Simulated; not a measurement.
# MoSi2, response to strain

Consider MoSi2 (space group P6_222, No. 180; a = 4.613 Å, c = 6.609 Å; a cell from a computed database, its experimental status unchecked). Axes: x lies along a and z along c of the hexagonal cell.

Strains are applied to the cell and any free atomic positions relax; under biaxial strain the out-of-plane vector relaxes too; under stress the whole cell relaxes.

Levels (PAW, earlier PAW set): PBE (420 eV, no SOC); r2SCAN (500 eV, no spin-orbit coupling).

The base cell above is that of PBE; each level relaxes its own structures.

| case | shortest interatomic distance, PBE | shortest interatomic distance, r2SCAN |
|---|---|---|
| biaxial strain −4.86 %, plane normal [001], relaxed out of plane | 2.501 Å | 2.485 Å |
| biaxial strain −4.70 %, plane normal [001], relaxed out of plane | 2.505 Å | 2.489 Å |
| biaxial strain −3.60 %, plane normal [001], relaxed out of plane | 2.532 Å | 2.516 Å |
| biaxial strain −2.29 %, plane normal [001], relaxed out of plane | 2.565 Å | 2.548 Å |
| uniaxial strain ε_xx = +5.92 % | 2.560 Å | 2.547 Å |
| uniaxial strain ε_zz = −0.89 % | 2.546 Å | 2.532 Å |
| uniaxial stress, 0.5 GPa tension along x | 2.563 Å | 2.549 Å |
| tensor shear ε_yz = −1.36 % | 2.545 Å | 2.531 Å |

PBE lies above r2SCAN in every row, by 0.013 Å to 0.017 Å. Near ties aside, they put the cases in the same order.

Beyond what the load breaks, stability against distortions was not tested. All final runs are without spin polarisation.
